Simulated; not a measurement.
Take CaS in the rock salt structure (space group Fm-3m, No. 225; a = 5.633 Å) as the base. Axes: x, y, z lie along the cube axes.

Calculations: PBEsol (plane waves to 420 eV, PAW, spin-orbit coupling left out).

The change: uniaxial strain ε_zz = −1.50 %, all other strain components held at zero, atoms relaxed at fixed cell.

Q: Predict the stress tensor and what it implies for the stiffness.

A: Stress of the strained cell less that of the base (GPa, compression positive):
```
   0.35    0.00    0.00
   0.00    0.35    0.00
   0.00    0.00    2.29
```

Then −Δσ_ii/ε with ε = -0.0150 gives secant stiffness values (nonlinear terms included at this strain): C33 ≈ 152 GPa, C13 ≈ 24 GPa and C23 ≈ 24 GPa.

No phonon test of stability was made.

The program is a quantum-chemistry and plane-wave code.
